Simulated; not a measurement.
## How the band gap of antifluorite Na2Te moves with the method

No measured value is used here.

```json
[
 {"level (code)": "LDA", "value (eV)": "2.06", "cell (Å³/atom)": "29.98"},
 {"level (code)": "r²SCAN+rVV10", "value (eV)": "2.64", "cell (Å³/atom)": "31.62"},
 {"level (code)": "G0W0@HSE06", "value (eV)": "3.93", "cell (Å³/atom)": "32.81"},
 {"level (code)": "G0W0@PBEsol+SOC", "value (eV)": "3.15", "cell (Å³/atom)": "32.81"},
 {"level (code)": "G0W0@r²SCAN", "value (eV)": "3.82", "cell (Å³/atom)": "32.81"}
]
```

Computed values are for a static lattice. Spin–orbit coupling is included only where a level's name says +SOC; with heavier elements it mostly lowers gaps and can invert bands.  G0W0@HSE06: GW on a hybrid start was not checked against another program. G0W0@PBEsol+SOC: spin–orbit coupling enters as the shift of the gap found with a semilocal functional. Values are at a fixed cell, not relaxed at this level and not confirmed as the measured one; LDA at the level's own relaxed cell; r²SCAN+rVV10 at the level's own equilibrium cell. Cutoffs differ between the levels. The program's density-functional and Hartree–Fock values are scalar-relativistic unless marked +SOC, with PAW data made under PBE.

The program is a quantum-chemistry and plane-wave code.
